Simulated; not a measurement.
The reference is V in the bcc (W type) structure (space group Im-3m, No. 229; a = 2.959 Å).

Structures relaxed with PBEsol, PAW, 420 eV (spin-orbit coupling left out), earlier PAW set.

Base:

Simulated powder pattern, Mo Kα, λ = 0.71073 Å (kinematic, ideal powder, no thermal factors, no anomalous dispersion; the 8 strongest lines at most, above 2 %, up to 2θ = 40°):

```csv
2θ (°),I/Imax (%),hkl
19.56,100,(110)
27.80,16,(200)
34.22,31,(211)
39.72,8.9,(220)
```

One thing is altered: Sc replaces 25.0 % of the V, ordered in a cell of 4 atoms (starting symmetry P4/mmm) and fully relaxed.

Starting cell:

```xyz
4
Lattice="0.0000 0.0000 -3.1536 -3.1536 -3.1536 0.0000 -3.1536 3.1536 0.0000" Properties=species:S:1:pos:R:3 pbc="T T T"
V      0.0000     0.0000     0.0000
V     -1.5768    -1.5768    -1.5768
V     -4.7305    -1.5768    -1.5768
Sc    -3.1536     0.0000     0.0000
```

After the change:

Simulated powder pattern, Mo Kα, λ = 0.71073 Å (kinematic, ideal powder, no thermal factors, no anomalous dispersion; the 8 strongest lines at most, above 2 %, up to 2θ = 40°):

| 2θ (°) | I/Imax (%) | hkl |
|---|---|---|
| 18.61 | 51 | (200) |
| 18.72 | 100 | (111) |
| 26.44 | 17 | (220) |
| 26.76 | 8.1 | (002) |
| 32.60 | 33 | (311) |
| 32.79 | 16 | (202) |
| 37.74 | 4.7 | (400) |
| 37.97 | 9.3 | (222) |

The indices refer to each structure's own conventional cell; one index is shown for lines that coincide. The space group is now P4/mmm (No. 123).

These are small ordered cells, not random alloys; other orderings at the same x differ. No phonon test of stability was made. Starting moments died away, wholly or in part, for x(Sc) = 0.25, 4 atoms, P4/mmm and the base; another magnetic solution may exist. All final runs are without spin polarisation.
